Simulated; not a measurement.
Surface energy of the (110) surface of C54 TiSi2 in its 1x1 cell (cut with top plane 2 Si, bottom plane 2 Si), outermost plane spacing 0.68 Å in the ideal cut, worked from total energies, which count from the potentials' own zero.

Method: PBE (plane waves to 420 eV, PAW).

Slab: 36 atoms, Si24Ti12, 11.7 Å thick at the start; k 8x5x1, smearing 0.1 eV, dipole-corrected; all atoms relaxed; symmetry of the start imposed; no spin, no spin-orbit, no U.

```tsv
quantity	value
slab, Si24Ti12	-45264.3461 eV
bulk cell, Si4Ti2, on the slab's in-plane mesh	-7545.9245 eV
area of one face	40.944 Å²
```

### Question
What surface energy follows, as the mean over the slab's two faces?

### Answer
the slab holds N = 6 bulk cells, so E(slab) − N·E(bulk) = 11.201 eV. Divided by 2A = 81.89 Å² this is 136.8 meV/Å², and with 1 eV/Å² = 16.02 J/m², γ = 2.19 J/m².
